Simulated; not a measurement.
Structures of equal composition on the (100) surface of rock-salt TiC: a layer of W, one atom over each C; a layer of W, one atom over each Ti. The slabs share one bottom face, and each structure is named by its start. These are constructed structures in small cells; real faces may alloy, dewet or reconstruct in larger ones, and not all known structures of the face are among them. Slabs of about 13 Å, Fermi-Dirac smearing of 0.1 eV. Bottom of the slabs: a bare face, its two planes held. Relaxed from the named starts with such symmetry as they have, on meshes of like density; energies extrapolated to zero smearing; spin only where a row says so; no spin-orbit coupling, no U. Brackets mark spin-polarised runs, whose order is one that fits the cell.

The numbers are results of PBE (plane waves to 420 eV, PAW), not measurements.

**Question.** Rank these by energy per 1x1 cell (lowest first), as PBE gives it.

**Answer.** a layer of W, one atom over each C (0.000 eV), a layer of W, one atom over each Ti (1.439 eV; this start did not hold: an atom moved by 2.8 Å as C–Ti bonds broke and C–W bonds formed, so the energy is that of the rearranged surface)
